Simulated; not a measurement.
Unnamed-code run on VSe₂ (P3m1, 3 atoms in the cell): self-consistent single point

Method of the run: LDA (PW92), default PAW files made with PBE (plane waves; the unnamed code).

Input as run:

Unnamed-code input:
```yaml
# VSe2
crystal:
  lattice:
    - [3.409178, 0.000000, 0.000000]
    - [-1.704589, 2.952436, 0.000000]
    - [0.000000, 0.000000, 6.317961]
  atoms:
    - { symbol: V, position_ang: [0.000000, 0.000000, 0.050000], spin: 2.0 }
    - { symbol: Se, position_ang: [1.704591, 0.984144, 4.793627] }
    - { symbol: Se, position_ang: [-0.000002, 1.968292, 1.524334] }
basis:
  ecutwfc: 420.0 eV
kpoints:
  mp_grid: { grid: [11, 11, 5] }
hamiltonian:
  xc: lda
  pseudopotentials: { kind: paw }
magnetization:
  spin_polarized: true
scf:
  occupations: { method: gaussian, width: 0.1 eV }
output:
  forces: true
  eigenvalues: true
  stress: true
```

Output (repeated stretches shortened):

```
WARN the atoms were moved onto the symmetric positions of the space group found under crystal.symmetry.tolerance 1.0e-5 (fractional …
WARN dft: RAYON_NUM_THREADS=1 ignored (pool sized by the plan → 1); use --threads N
Pseudopotentials: kind: paw
Pseudopotential: V, paw, valence charge 13
Pseudopotential: Se, paw, valence charge 16
Crystal: 3 atoms, lattice volume = 63.593 Å³
Basis set: ecut = 420 eV, 1221 PW (Γ)
Bands: 29, of which v1, the nominal top of the filled ones, is band 23 counted from 1 (22 counted from 0)
Symmetry: 6 space group operations
Space group: P3m1 (ITA 156), of the structure as read, at distance tolerance 4.0e-5 Å
Magnetic group: BNS 156.49 (UNI 1279), of the structure as read, at distance tolerance 4.0e-5 Å
k-points: 68 of 605 (time reversal used)
PAW frozen core: V, regenerated for the run's functional, and the local potential with it
PAW frozen core: Se, regenerated for the run's functional, and the local potential with it
Initial density: superposition of atomic densities (chi_scale 0.1, normalization cell, long waves kept (reshape's long-wave potential 0.08 eV rms))
Starting moments: Σ|m| = 2 μB on 1 of 3 sites
Initial wavefunctions: pseudopotential atomic-orbital guess
Eigensolver: davidson
Functional: x = slater, c = lda
SCF iter   1: F=—  HF=-13629.620759 eV  |F-HF|=—  |Δ(HF+E_count)|=         —  Δρ=5.24e-2 (↑3.50e-2 ↓5.24e-2)  dr2=5.02e0  dr2_m=8.54e-1  M=0.766 μB ∫|m|=0.941 μB  β_m=0.30  ethr=3.10e-3  ⟨swp⟩=5.6  Hψ=14654  notcnv=0
Mixer restart at iter 1: flushing history
all-band conjugate gradients solve this SCF's bands
preconditioner: auto → Kerker (q_TF=auto, 2.575 Å⁻¹)
spin=Collinear: Kerker preconditioning applied to the charge; magnetization (m = ρ↑ − ρ↓) channel mixes plain (no charge-response kernel on spin).
SCF iter   2: F=—  HF=-13629.608997 eV  |F-HF|=—  |Δ(HF+E_count)|=   1.18e-2  Δρ=3.98e-2 (↑2.57e-2 ↓3.98e-2)  dr2=3.85e0  dr2_m=4.50e-1  M=0.738 μB ∫|m|=0.921 μB  β_m=0.65  ethr=3.10e-3  ⟨swp⟩=2.0  Hψ=5644  notcnv=0  defer=233
SCF iter   3: F=—  HF=-13628.853669 eV  |F-HF|=—  |Δ(HF+E_count)|=   7.55e-1  Δρ=8.60e-3 (↑8.60e-3 ↓6.68e-3)  dr2=3.57e-1  dr2_m=2.65e-3  M=0.542 μB ∫|m|=0.694 μB  β_m=0.72  ethr=3.10e-3  ⟨swp⟩=3.0  Hψ=5942  notcnv=0  defer=233
SCF iter   4: F=—  HF=-13628.944786 eV  |F-HF|=—  |Δ(HF+E_count)|=   9.11e-2  Δρ=5.05e-3 (↑4.35e-3 ↓5.05e-3)  dr2=1.04e-1  dr2_m=4.63e-4  M=0.526 μB ∫|m|=0.661 μB  β_m=0.86  ethr=7.93e-4  ⟨swp⟩=2.2  Hψ=6836  notcnv=0  defer=252
SCF iter   5: F=—  HF=-13628.981636 eV  |F-HF|=—  |Δ(HF+E_count)|=   3.68e-2  Δρ=1.51e-3 (↑1.47e-3 ↓1.51e-3)  dr2=2.20e-2  dr2_m=2.78e-5  M=0.543 μB ∫|m|=0.679 μB  β_m=0.84  ethr=2.32e-4  ⟨swp⟩=2.6  Hψ=6500  notcnv=0  defer=252
SCF iter   6: F=—  HF=-13628.974405 eV  |F-HF|=—  |Δ(HF+E_count)|=   7.23e-3  Δρ=1.34e-3 (↑1.34e-3 ↓8.72e-4)  dr2=1.03e-2  dr2_m=6.92e-5  M=0.550 μB ∫|m|=0.687 μB  β_m=0.92  ethr=4.89e-5  ⟨swp⟩=2.0  Hψ=6714  notcnv=0  defer=251
SCF iter   7: F=—  HF=-13628.974115 eV  |F-HF|=—  |Δ(HF+E_count)|=   2.90e-4  Δρ=1.20e-3 (↑1.20e-3 ↓3.21e-4)  dr2=1.82e-3  dr2_m=1.72e-4  M=0.549 μB ∫|m|=0.686 μB  β_m=0.96  ethr=2.29e-5  ⟨swp⟩=2.0  Hψ=4686  notcnv=0  defer=251
SCF iter   8: F=—  HF=-13628.974089 eV  |F-HF|=—  |Δ(HF+E_count)|=   2.67e-5  Δρ=7.22e-4 (↑6.80e-4 ↓7.22e-4)  dr2=1.58e-3  dr2_m=5.16e-7  M=0.546 μB ∫|m|=0.684 μB  β_m=0.78  ethr=4.04e-6  ⟨swp⟩=2.0  Hψ=7049  notcnv=0  defer=251
SCF iter   9: F=—  HF=-13628.974105 eV  |F-HF|=—  |Δ(HF+E_count)|=   1.64e-5  Δρ=3.04e-4 (↑1.38e-4 ↓3.04e-4)  dr2=1.42e-4  dr2_m=5.18e-6  M=0.550 μB ∫|m|=0.689 μB  β_m=0.89  ethr=3.50e-6  ⟨swp⟩=1.7  Hψ=4146  notcnv=0  defer=251
SCF iter  10: F=—  HF=-13628.974124 eV  |F-HF|=—  |Δ(HF+E_count)|=   1.89e-5  Δρ=9.43e-5 (↑2.72e-5 ↓9.43e-5)  dr2=6.34e-6  dr2_m=1.59e-6  M=0.552 μB ∫|m|=0.693 μB  β_m=0.95  ethr=3.15e-7  ⟨swp⟩=2.2  Hψ=5113  notcnv=0  defer=251
SCF iter  11: F=—  HF=-13628.974127 eV  |F-HF|=—  |Δ(HF+E_count)|=   2.67e-6  Δρ=3.14e-5 (↑3.14e-5 ↓1.54e-5)  dr2=4.89e-7  dr2_m=2.82e-7  M=0.553 μB ∫|m|=0.695 μB  β_m=0.82  ethr=1.41e-8  ⟨swp⟩=2.0  Hψ=6894  notcnv=0  defer=251
SCF iter  12: F=—  HF=-13628.974126 eV  |F-HF|=—  |Δ(HF+E_count)|=   3.61e-7  Δρ=3.75e-6 (↑2.88e-6 ↓3.75e-6)  dr2=3.97e-8  dr2_m=2.49e-10  M=0.553 μB ∫|m|=0.695 μB  β_m=0.89  ethr=1.09e-9  ⟨swp⟩=2.0  Hψ=6898  notcnv=0  defer=251
SCF iter  13: F=-13628.974126 eV  HF=-13628.974126 eV  |F-HF|=3.04e-9  |Δ(HF+E_count)|=   3.81e-9  Δρ=1.43e-6 (↑1.18e-6 ↓1.43e-6)  dr2=5.59e-9  dr2_m=2.07e-11  M=0.553 μB ∫|m|=0.695 μB  ethr=8.81e-11  ⟨swp⟩=8.0  Hψ=15516  notcnv=0
SCF 1 converged in 13 iterations: F = -13628.974126 eV  dr2 = 5.59e-9
SCF converged after 13 iterations
Magnetization: 0.5534 μB (22.7767 up, 22.2233 down)
Absolute magnetization: 0.6927 μB (∫|ρ↑−ρ↓|, with the PAW one-centre terms)
Spin contamination: 0.0126 ħ² per cell (⟨S²⟩ above its minimum at these occupations)
Per-site moments (μB) at R_I (Å): [(0.5147867909643241, 1.0144336383975823), (-0.029596146827619848, 1.0396877406943186), (-0.014769657752762445, 1.0144336383975823)]
Free energy (F): -13628.974126 eV
Harris-Foulkes:  -13628.974126 eV  (|F-HF|=3.04e-9)
Internal energy: -13628.964192 eV  (E = F + TS)
E sigma→0 (E₀):  -13628.969159 eV
Entropy (-TS):   -0.009934 eV (-3.311 meV/atom)
Fermi energy:    9.531952 eV
--- Per-component energies (eV) ---
  E_band       = -972.402858
  E_kinetic    = 572.584105
  E_local      = -6424.791033  (includes V_loc(G=0)·N_el)
  E_nonlocal   = -1218.914694
  E_hartree    = 3115.775595
  E_xc         = -336.182498
  E_vxc        = -361.398330  (∫ρ·V_xc dr)
  E_paw        = -4715.370118  (= ΣΔE_a)
  E_vpaw       = 228.565526  (= ΣTr[D̂ρ^β])
  E_aug_tail   = -0.000890  (compensation charges beyond the density's cutoff)
  E_ewald      = -4626.845534
  E_core_change = 4.780874  (= ΣΔE_core)
  E_smearing   = -0.009934  (= −TS)
  E_closure    = 0.000000  (closes the sum)
  Σ components = -13628.974126   (vs F -13628.974126, Δ=0.00e0)
--- Forces (eV/Å), atoms counted from 1 ---
  atom   1  V     -0.00000000     0.00000000    -0.69361861
  atom   2  Se     0.00000000    -0.00000000     0.52255870
  atom   3  Se     0.00000000     0.00000000     0.17102834
  max |Σ_I F_I| component: 3.16e-5 eV/Å
--- Stress (GPa, compression-positive) ---
       -7.752383      -0.000000      -0.000000
       -0.000000      -7.752383       0.000000
       -0.000000       0.000000      -3.709906
  P = ⅓ Tr σ = -6.4049 GPa (-64.049 kbar)
  The stress holds the Pulay correction. Without it, at fixed plane waves, as pw.x and ABINIT print it: P = -6.4438 GPa
--- Band table (eV; the first three rows and the last of 136) ---
  k-point 0 ↑: bands = ["-54.8381", "-38.2423", "-38.2423", "-38.2243", "-38.2243", "-38.2148", "-38.2148", "-38.2011", "-38.1909", "-38.1909", "-38.1760", "-29.0108", "-29.0108", "-28.9298", "-4.8802", "-3.5867", "3.8554", "6.9335", "6.9335", [...]
  k-point 1 ↑: bands = ["-54.8381", "-38.2423", "-38.2423", "-38.2243", "-38.2243", "-38.2148", "-38.2148", "-38.2011", "-38.1909", "-38.1909", "-38.1760", "-29.0108", "-29.0108", "-28.9298", "-4.8195", "-3.6882", "4.1499", "6.9397", "6.9397", [...]
  k-point 2 ↑: bands = ["-54.8381", "-38.2423", "-38.2423", "-38.2243", "-38.2243", "-38.2148", "-38.2148", "-38.2011", "-38.1909", "-38.1909", "-38.1760", "-29.0108", "-29.0108", "-28.9298", "-4.6938", "-3.8774", "4.8221", "6.9500", "6.9500", [...]
  k-point 67 ↓: bands = ["-54.2962", "-38.2467", "-38.2460", "-38.2314", "-38.2307", "-38.2181", "-38.2174", "-38.2006", "-38.1971", "-38.1968", "-38.1790", "-28.5600", "-28.5449", "-28.3646", "-2.9733", "-2.8246", "4.6958", "5.0114", "5.5650", [...]
```

The run converged in 13 iterations.

The starting cell comes from a database of computed structures (which also holds hypothetical and non-ambient phases and stackings), without a prior relaxation at this level. Its lattice was rescaled by up to half a per cent. One atom was moved a little off its site on purpose. With one magnetic atom in the cell only a parallel order is possible. With a pressure of about -6 GPa the cell is away from its equilibrium volume at this level. The unnamed code's pressure includes its estimate of the finite-basis (Pulay) stress.
